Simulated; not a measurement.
The parent structure is InP in the zinc blende structure (space group F-43m, No. 216; a = 5.8782 Å).

Perturbation: Ga takes the place of In on all its sites; the structure is relaxed again.

Levels (PAW): PBEsol (420 eV, spin-orbit coupling left out); r2SCAN (500 eV, without spin-orbit coupling); HSE06 (420 eV, no SOC).

At the geometry relaxed with PBEsol, these levels gave the following band gaps, in shuffled order: (a) 2.24 eV, (b) 1.83 eV, (c) 1.45 eV.

### Question
Match each gap to its level.

### Answer
(a) HSE06; (b) r2SCAN; (c) PBEsol.

Single points use the geometry relaxed with PBEsol. HSE06 was sampled on its mesh, a few special points and the semilocal edge points, so its gap is an upper bound. No phonon test of stability was made.
